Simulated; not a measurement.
**Response to strain and stress in Ge**

Take Ge in the diamond structure (space group Fd-3m, No. 227; a = 5.700 Å) as the base. Axes: x, y, z lie along the cube axes.

Atoms relax in every strained cell; under biaxial strain the out-of-plane vector relaxes, under stress the whole cell.

Calculations: PBE-D3(BJ), spin-orbit coupling left out.

Notes on the quantities. energy relative to the base: free energy F.

```csv
case,energy relative to the base,volume per atom,pressure,space group
base,0 meV/atom,23.15 Å³,0.0 GPa,Fd-3m (No. 227)
"biaxial strain −2.41 %, plane normal [001]",+11 meV/atom,22.43 Å³,2.1 GPa,I4_1/amd (No. 141)
"biaxial strain −4.50 %, plane normal [110]",+46 meV/atom,21.73 Å³,4.7 GPa,…
"biaxial strain −0.29 %, plane normal [111]",+0.2 meV/atom,…,0.3 GPa,R-3m (No. 166)
"biaxial strain +2.51 %, plane normal [111]",+13 meV/atom,24.09 Å³,-2.2 GPa,R-3m (No. 166)
isotropic strain −2.94 %,+40 meV/atom,21.17 Å³,7.1 GPa,Fd-3m (No. 227)
isotropic strain −1.91 %,+16 meV/atom,21.85 Å³,4.2 GPa,Fd-3m (No. 227)
isotropic strain +0.52 %,+1.1 meV/atom,23.51 Å³,-0.9 GPa,Fd-3m (No. 227)
uniaxial strain ε_zz = +2.55 %,+5.0 meV/atom,23.74 Å³,-1.5 GPa,…
8 GPa uniaxial tension along x,+56 meV/atom,24.40 Å³,–,I4_1/amd (No. 141)
```

### Question
Some entries are withheld; estimate them.

### Answer

- biaxial strain −4.50 %, plane normal [110], space group: Imma (No. 74)
- biaxial strain −0.29 %, plane normal [111], volume per atom: 23.04 Å³
- uniaxial strain ε_zz = +2.55 %, space group: I4_1/amd (No. 141)

Where the small PBE gap closes, the k-mesh and 0.05 eV smearing of these runs leave anisotropic stresses uncertain by several tenths of a GPa, and small strain energies with them. Only the symmetry that the load breaks is released, and stability is untested. The base started in C2/m and relaxed to Fd-3m at this level.
